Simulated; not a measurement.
Band offset of AlN/GaN (10-10) on GaN by the potential line-up, from a (10-10) superlattice of 4 layers of AlN and 4 of GaN (both in the wurtzite type), in-plane lattice that of GaN; the cell holds Al8N16Ga8. Offsets are the edge of GaN less that of AlN.

Methods: PBE (plane waves to 420 eV, PAW); r2SCAN (plane waves to 500 eV, PAW); HSE06 (plane waves to 420 eV, PAW); HSE06 with spin-orbit coupling (plane waves to 420 eV, PAW). Geometries and values that name no level are of the first. Values not marked SOC have no spin–orbit coupling; PBE gaps are too small against experiment. Its k-point mesh 7×5×1, Fermi–Dirac width 0.01 eV. HSE06 ran on meshes of its own (6×4×4, 5×3×3, 5×3×1); its edges and gaps are taken over the mesh and over extra points off it, mostly where PBE has its edges.

```csv
quantity (eV),AlN,GaN
valence edge over the bulk's mean potential (HSE06),2.400,3.312
conduction edge over the same (HSE06),7.171,6.249
```

In the superlattice the mean electrostatic potential energy in GaN lies -0.269 eV against that in AlN (PBE).

Question: Work out the offsets and the type of alignment.

Answer: Valence: 3.312 − (2.400) + (-0.269) = +0.64 eV. Conduction: 6.249 − (7.171) + (-0.269) = -1.19 eV. The junction is type I (straddling).
